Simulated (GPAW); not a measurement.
# Convergence tests of the grid spacing on MgS (R3m, 2 atoms in the cell)

```xyz
2
Lattice="0.0000 2.8473 2.8473 2.8473 0.0000 2.8473 2.8473 2.8473 0.0000" Properties=species:S:1:pos:R:3 pbc="T T T"
Mg     0.0289     0.0289     0.0289
S      4.2709     4.2709     4.2709
```

Base method: LDA (Perdew-Wang 92), real-space grid, GPAW PAW datasets LDA (gpaw-data 1.0.1) (GPAW).

Base settings: mode = fd; h = 0.18 Å; xc = LDA; kpts = 3 3 3; mesh shift (steps) = 0 0 0; occupations.name = fixed-uniform; nbands = -8; convergence.density = 1e-05 e/electron; convergence.energy = 1e-05 eV/electron; convergence.bands = -6.

**The real-space grid spacing**

The second cell is the first with its lattice scaled by 0.98.

The mesh stays at the base's, so the ladder's end is converged at best in this setting alone.

Only quantities that move along the ladder and can be compared are tabulated; the gap is left out on so coarse a mesh.

| h | free energy less the last step's (meV/atom) | energy of the compressed cell less the first (meV/atom) | largest difference of a force vector from the last step's (eV/Å) |
|---|---|---|---|
| 0.19 Å | 63.34 | -13.42 | 0.007 |
| 0.155 Å | 16.67 | -8.68 | 0.019 |
| 0.127 Å | 3.89 | -6.43 | 0.002 |
| 0.116 Å | 0.00 | -6.27 | 0.000 |

Coarsest h that holds the forces within 0.005 eV/Å of the last step, with all finer ones: 0.127 Å; the step before is off by 0.019 eV/Å.

Coarsest h that holds the free energy within 5 meV/atom: not settled: the last two steps still differ by 3.9 meV/atom, over half the tolerance, so the ladder does not show it.

Coarsest h that holds the energy of the compressed cell less the first within 1 meV/atom of the last step, with all finer ones: 0.127 Å; the step before is off by 2.4 meV/atom.

**The real-space grid spacing for other potential files**

In this ladder: setups = {Mg: 2}.

The second cell is the first with its lattice scaled by 0.98.

The mesh stays at the base's, so the ladder's end is converged at best in this setting alone.

Only quantities that move along the ladder and can be compared are tabulated; the gap is left out on so coarse a mesh.

| h | free energy less the last step's (meV/atom) | energy of the compressed cell less the first (meV/atom) | largest difference of a force vector from the last step's (eV/Å) |
|---|---|---|---|
| 0.243 Å | 386.10 | -42.79 | 0.005 |
| 0.195 Å | 79.13 | -10.01 | 0.009 |
| 0.164 Å | 16.86 | -3.63 | 0.005 |
| 0.127 Å | 0.00 | -0.99 | 0.000 |

Coarsest h that holds the free energy within 5 meV/atom: not settled: the last two steps still differ by 17 meV/atom, over half the tolerance, so the ladder does not show it.

Coarsest h that holds the energy of the compressed cell less the first within 2 meV/atom: not settled: the last two steps still differ by 2.6 meV/atom, over half the tolerance, so the ladder does not show it.

On the base run: the starting cell comes from a database of computed structures (which also holds hypothetical and non-ambient phases and stackings), without a prior relaxation at this level. Its lattice was rescaled by up to half a per cent. One atom was moved a little off its site on purpose; without that shift the structure is zinc blende, not the rock-salt ground state of MgS.

Left out of this page: 5 runs of the series unsound by tests on forces, stress, charge or solver warnings; 11 runs of the series outside the window shown, repeating another row's setting, or not comparable.
